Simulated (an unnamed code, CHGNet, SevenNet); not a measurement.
# Ta2Se (P4/nmm, No. 129): properties by level of theory

```json
[
 {"level (code)": "CHGNet-r²SCAN", "lattice parameter a (Å)": "3.341", "lattice parameter c (Å)": "(withheld)"},
 {"level (code)": "SevenNet-0", "lattice parameter a (Å)": "3.355", "lattice parameter c (Å)": "(withheld)"},
 {"level (code)": "SevenNet-l3i5", "lattice parameter a (Å)": "3.396", "lattice parameter c (Å)": "(withheld)"},
 {"level (code)": "r²SCAN+rVV10 (unnamed code)", "lattice parameter a (Å)": "3.366", "lattice parameter c (Å)": "(withheld)"}
]
```

### Question
Fill in the missing entries.

### Answer

- CHGNet-r²SCAN, lattice parameter c (Å): 10.536
- SevenNet-0, lattice parameter c (Å): 9.928
- SevenNet-l3i5, lattice parameter c (Å): 10.291
- r²SCAN+rVV10 (unnamed code), lattice parameter c (Å): 9.999

The unnamed code's density-functional and Hartree–Fock values are scalar-relativistic unless marked +SOC, with PAW data made under PBE.
